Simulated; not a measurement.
Base system: KZnF3 in the cubic perovskite structure (space group Pm-3m, No. 221; a = 4.127 Å). Axes: x, y, z lie along the cube axes.

Method: PBE (plane waves to 420 eV, PAW, spin-orbit coupling left out).

It is then changed as follows: biaxial strain −2.40 %, plane normal [001], relaxed out of plane (Cartesian); in-plane vectors clamped, the third vector and the atoms free.

Task: What happens to the energy relative to the base and out-of-plane strain?

Result: The energy goes up by 6.9 meV/atom; the out-of-plane strain is +2.15 %.

Stability against distortions was not tested. Many cubic perovskites are stable only at high temperature; tilts and polar distortions were not tested.

The program is a code for electronic structure.
